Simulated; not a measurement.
# MoSi2: tensor shear ε_yz = −0.32 %

Take MoSi2 (space group I4/mmm, No. 139; a = 3.217 Å, c = 7.873 Å) as the base. Axes: x, y, z lie along a, b, c of the conventional cell.

Now apply this change: a pure shear with ε_yz = ε_zy = -0.0032; the atoms relax in the strained cell.

Level of theory: PBE (plane waves to 420 eV, PAW, no SOC). k-mesh 20×20×20 (Γ-centred); smearing 0.05 eV (Fermi–Dirac).

- Volume per atom: 13.58 Å³ (base 13.58 Å³)
- Space group: C2/m (No. 12) (base I4/mmm (No. 139))
- Shortest interatomic distance: 259.6 pm (base 259.6 pm)
- Energy relative to the base (free energy F): +0.3 meV/atom
- Pressure (mean of the normal stresses, compression positive): 0.0 GPa (base 0.0 GPa)
- Band gap: zero (base zero)
- Stress (xx, yy, zz, yz, xz, xy; compression positive): (0.0, 0.0, 0.0, 1.2, 0.0, 0.0) GPa (rough)

Without a gap, meshes like the base's 20×20×20 leave anisotropic stresses uncertain by several tenths of a GPa, and small strain energies with them. No phonon test of stability was made. All final runs are without spin polarisation.

The program is an electronic-structure code.
